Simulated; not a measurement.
The complex W vacancy + Sn on the W site in bcc W (the W site; W 2.76 Å away) and its isolated parts, neutral cells.

Level of theory: PBE, PAW (plane waves to 420 eV). Set-up: 54-site cell; 4×4×4 shifted k-points; no spin–orbit coupling; energies good to tenths of an eV; the relaxation kept the symmetry of the starting site.

```
defect            charge  E_f, elements as references (eV)
----------------  ------  --------------------------------
W vacancy              0                              3.11
Sn on the W site       0                              1.64
```

**Question.** Is the complex bound, and by how much?

**Answer.** The complex has E_f = 3.97 eV: 3.11 + 1.64 − (3.97) = 0.78 eV, bound.
